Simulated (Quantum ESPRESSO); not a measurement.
Quantum ESPRESSO run on Mg2Ge (Fm-3m, 3 atoms in the cell): self-consistent single point.

Computed with PBEsol, SSSP 1.1.2 efficiency (PBE) pseudopotentials (plane waves; Quantum ESPRESSO).

```yaml
crystal:
  lattice:
    - [0.00000, 3.18430, 3.18430]
    - [3.18430, 0.00000, 3.18430]
    - [3.18430, 3.18430, 0.00000]
  atoms:
    - { symbol: Mg, position: [0.75000, 0.75000, 0.75000] }
    - { symbol: Mg, position: [0.25000, 0.25000, 0.25000] }
    - { symbol: Ge, position: [0.00000, 0.00000, 0.00000] }
```

Reference input (self-consistent single point, DFT, LDA (PZ), plane waves, GBRV 1.5 ultrasoft (LDA) pseudopotentials): ecutwfc = 50 Ry; ecutrho = 250 Ry; occupations = smearing; smearing = gaussian; degauss = 0.0036749 Ry; potentials = {Mg: mg_lda_v1.4.uspp.F.UPF, Ge: ge_lda_v1.4.uspp.F.UPF}; K_POINTS = automatic 9 9 9 0 0 0; conv_thr = 1e-09 Ry; mixing_beta = 0.3. This run's input differs from it in these lines:

```diff
@@ -13,3 +13,3 @@
     ecutwfc = 50
-    ecutrho = 250
+    ecutrho = 400
     occupations = 'smearing'
@@ -17,2 +17,3 @@
     degauss = 0.0036749
+    input_dft = 'pbesol'
 /
@@ -23,4 +24,4 @@
 ATOMIC_SPECIES
-Mg    24.3050  mg_lda_v1.4.uspp.F.UPF
-Ge    72.6300  ge_lda_v1.4.uspp.F.UPF
+Mg    24.3050  Mg.pbe-n-kjpaw_psl.0.3.0.UPF
+Ge    72.6300  ge_pbe_v1.4.uspp.F.UPF
 CELL_PARAMETERS {angstrom}
```

Log, with long lists cut:

```
     Self-consistent Calculation

     iteration #  1     ecut=    50.00 Ry     beta= 0.30

     Threshold (ethr) on eigenvalues was too large:
     Diagonalizing with lowered threshold

     total energy              =    -278.62813228 Ry
     estimated scf accuracy    <       0.11552017 Ry

     iteration #  2     ecut=    50.00 Ry     beta= 0.30

     total energy              =    -278.62498417 Ry
     estimated scf accuracy    <       0.02639059 Ry

     iteration #  3     ecut=    50.00 Ry     beta= 0.30

     total energy              =    -278.62739816 Ry
     estimated scf accuracy    <       0.00223845 Ry

   [... 5 blocks of this kind left out ...]

     iteration #  9     ecut=    50.00 Ry     beta= 0.30

     total energy              =    -278.62785441 Ry
     estimated scf accuracy    <          1.2E-09 Ry

     iteration # 10     ecut=    50.00 Ry     beta= 0.30
     End of self-consistent calculation

     the Fermi energy is     5.4694 ev

!    total energy              =    -278.62785442 Ry
     estimated scf accuracy    <          2.0E-10 Ry
     smearing contrib. (-TS)   =      -0.00000165 Ry
     internal energy E=F+TS    =    -278.62785277 Ry

     convergence has been achieved in  10 iterations

     Forces acting on atoms (cartesian axes, Ry/au):

     atom    1 type  1   force =     0.00000000    0.00000000    0.00000000
   [... zero for the other atoms too ...]

     Total force =     0.000000     Total SCF correction =     0.000000

          total   stress  (Ry/bohr**3)                   (kbar)     P=       -2.37
  -0.00001613   0.00000000   0.00000000           -2.37        0.00        0.00
   0.00000000  -0.00001613   0.00000000            0.00       -2.37        0.00
   0.00000000   0.00000000  -0.00001613            0.00        0.00       -2.37

   JOB DONE.
```

The run converged in 10 iterations. Against the reference run the pressure goes from -2.15 to -0.24 GPa and the gap on the mesh goes from 0.219 to 0.164 eV. Both gaps are upper bounds: the conduction-band minimum of Mg2Ge lies at X, which a Γ-centred 9 × 9 × 9 mesh misses, so the true indirect gap at either level is smaller. The full log also holds: “c_bands:  1 eigenvalues not converged”.

The starting cell comes from a database of computed structures (which also holds hypothetical and non-ambient phases and stackings), without a prior relaxation at this level.
